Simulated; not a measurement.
The starting structures come from a database of crystals and need not be the phases stable at ambient conditions.

# Evanescent states of In3Ru (P4_2/mnm, not sure to be the ambient phase, 16 atoms a cell, 22.6 Å³ an atom) along the normal of (100)

These are r2SCAN (plane waves, PAW) values and carry that method's errors.

The gap is the functional's own. No spin-orbit coupling. Mid-gap values are interpolated on the energy grid.

Energies count from the highest valence level on a 4×4×4 k-mesh (the true band top lies slightly higher, as states still conduct at 0.025 eV); κ is the least over a 4×4 mesh across the current.

| E (eV) | κ (1/Å) | where |
|---|---|---|
| 0.07 | 0.037 | off Γ |
| 0.12 | 0.082 | off Γ |
| 0.17 | 0.105 | off Γ |
| 0.23 | 0.119 | off Γ |
| 0.28 | 0.126 | off Γ |
| 0.33 | 0.132 | off Γ |
| 0.38 | 0.136 | off Γ |
| 0.42 | 0.136 | off Γ |
| 0.47 | 0.108 | off Γ |
| 0.53 | 0.058 | off Γ |

### Question
How thick must the barrier be to attenuate the transmission by 10^4 when the electrodes' Fermi level lies at 0.33 eV, and what attenuation does that film give at 0.53 eV?

### Answer
d = 4 ln 10 / (2 × 0.132) = 34.9 Å. At 0.53 eV it gives 4 × 0.058/0.132 = 1.8 decades.
